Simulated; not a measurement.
The reference is SnS$_{2}$ in the CdI2 type structure (space group P-3m1, No. 164; a = 3.661 Å, c = 5.964 Å; layered, stacked along the Cartesian z axis). Axes: x lies along a and z along c of the hexagonal cell.

All numbers come from DFT with r2SCAN+rVV10, PAW potentials and a 500 eV plane-wave cutoff, no spin-orbit coupling.

Perturbation: the cell is compressed by 5.64 % along x with no lateral relaxation, atoms relaxed at fixed cell.

Predict the new largest internal atomic displacement and stress.

The largest internal atomic displacement amounts to 0.035 Å; the stress (xx, yy, zz, yz, xz, xy; compression positive) is (9.49, 2.12, 0.74, -0.14, 0.00, 0.00) GPa.

The cells carry an imposed strain or load. Stability against distortions was not tested.
